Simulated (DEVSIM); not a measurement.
System: abrupt CdTe p-n junction, at 300 K.

| layer (left to right) | material | thickness (μm) | Nd (cm⁻³) | Na (cm⁻³) | τn (s) | τp (s) |
|---|---|---|---|---|---|---|
| 1 | CdTe | 0.820 | - | 1.5e16 | 7.2e-8 | 7.2e-8 |
| 2 | CdTe | 3.30 | 4.4e16 | - | 7.2e-8 | 7.2e-8 |

Left contact: ohmic. Right contact: ohmic. Voltage is applied to the left contact. Recombination: SRH at mid-gap, radiative, Auger. Mobility is constant in doping. Where it depends on doping, it is μmin + (μ − μmin)/(1 + (N/Nref)^α).

This is a model device: material constants are rounded textbook-type values typed into the input, and sizes, dopings and lifetimes were drawn at random. Values at 300 K; Nc and Nv go as T^1.5, mobilities as T to minus their exponent, the gap by Varshni's rule with the affinity fixed. The table also holds parameters that only a changed run uses.

| parameter | CdTe |
|---|---|
| gap (eV) | 1.5 |
| affinity (eV) | 4.28 |
| permittivity | 10.2 |
| Nc (cm⁻³) | 8e17 |
| Nv (cm⁻³) | 1.8e19 |
| μn (cm²/Vs) | 1000 |
| μp (cm²/Vs) | 80 |
| μn,min | 100 |
| μp,min | 10 |
| Nref,n | 1e17 |
| Nref,p | 1e17 |
| αn | 0.6 |
| αp | 0.6 |
| T exponent of μn | 1.7 |
| T exponent of μp | 1.5 |
| B (cm³/s) | 1e-10 |
| Cn (cm⁶/s) | 1e-30 |
| Cp (cm⁶/s) | 1e-30 |
| Varshni α (eV/K) | 0.00031 |
| Varshni β (K) | 108 |

Simulated with DEVSIM: 1D drift-diffusion, Boltzmann statistics, complete ionisation; no tunnelling, impact ionisation, image-force lowering or self-heating.

Base results: dark forward voltage at 1 A/cm² (V) 1.039; largest field in the device at zero bias (V/cm) 69000; dark forward voltage at 100 A/cm² (V) 1.168; potential step across the device at zero bias (V) 1.242.

Task: What follows from this one change: doping Na of layer 1 1.5e+16 → 1.5e+15 cm^-3?

Result: dark forward voltage at 1 A/cm² 1.039 → 0.970 V; largest field in the device at zero bias 69000 → 25000 V/cm; dark forward voltage at 100 A/cm² 1.168 → 1.115 V; potential step across the device at zero bias 1.242 → 1.182 V.

Task: What follows from this one change: temperature 300 → 400 K?

Result: dark forward voltage at 1 A/cm² 1.039 → 0.833 V; largest field in the device at zero bias 69000 → 64000 V/cm; dark forward voltage at 100 A/cm² 1.168 → 1.005 V; potential step across the device at zero bias 1.242 → 1.097 V.

Task: What follows from this one change: thickness of layer 2 3.3 → 9.9 μm?

Result: dark forward voltage at 1 A/cm² little changed (1.039 V); largest field in the device at zero bias little changed (69000 V/cm); dark forward voltage at 100 A/cm² 1.168 → 1.178 V; potential step across the device at zero bias little changed (1.242 V).

Task: What follows from this one change: thickness of layer 1 0.82 → 1.4 μm?

Result: dark forward voltage at 1 A/cm² 1.039 → 1.054 V; largest field in the device at zero bias little changed (69000 V/cm); dark forward voltage at 100 A/cm² 1.168 → 1.184 V; potential step across the device at zero bias little changed (1.242 V).
